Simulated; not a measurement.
Take Ge (space group I4_1/amd, No. 141; a cell from a computed database, its experimental status unchecked) as the base.

```cif
data_Ge2
_chemical_formula_sum 'Ge2'
_space_group_name_H-M_alt 'P 1'
_space_group_IT_number 1
_cell_length_a 3.88078
_cell_length_b 3.88078
_cell_length_c 3.88078
_cell_angle_alpha 97.483
_cell_angle_beta 97.483
_cell_angle_gamma 137.693
loop_
_space_group_symop_operation_xyz
  'x, y, z'
loop_
_atom_site_label
_atom_site_type_symbol
_atom_site_fract_x
_atom_site_fract_y
_atom_site_fract_z
_atom_site_occupancy
Ge1 Ge 0.25000 0.75000 0.50000 1
Ge2 Ge 0.50000 0.50000 0.00000 1
```

Method: DFT with PBEsol, PAW potentials and a 420 eV plane-wave cutoff, no SOC.

One change was made to it. Results:

| quantity | base | after |
|---|---|---|
| shortest interatomic distance | 2.653 Å | 2.436 Å |
| density | 6.58 g/cm³ | 11.24 g/cm³ |
| c/a ratio | 0.547 | 0.584 |

Q: Which change produced these results?
(A) Ge → Se
(B) Ge → Si
(C) Ge → Ru

A: C, Ge → Ru. For comparison, the shortest interatomic distance in the other runs: Ge → Si gives 2.478 Å; Ge → Se gives 2.716 Å.

Whether these cells are dynamically stable was not tested. As relaxed here, Ru and Se are hypothetical phases, not in the database extracts checked. For Si in this form, whether it has been made was not checked. The final runs are not spin-polarised. This is not the structure that Ge has at room temperature and ambient pressure. This is not the structure that Si has at room temperature and ambient pressure.
